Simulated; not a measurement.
# How the cohesive energy of spinel CdAl2O4 moves with the method

No measured value is used here.

| level (code) | value (eV/atom) | cell (Å³/atom) |
|---|---|---|
| LDA | 6.33 | 10.19 |
| PBE | 5.28 | 10.83 |
| PBEsol | 5.70 | 10.51 |
| r²SCAN | 5.50 | 10.49 |
| HSE06 | 5.20 | 10.46 |
| PBE0 | 5.20 | 10.46 |

Each level is taken at its own relaxed cell. Cutoffs and k meshes differ between the levels. The program's density-functional and Hartree–Fock values are scalar-relativistic unless marked +SOC, with PAW data made under PBE.

The program is a code for electronic structure.
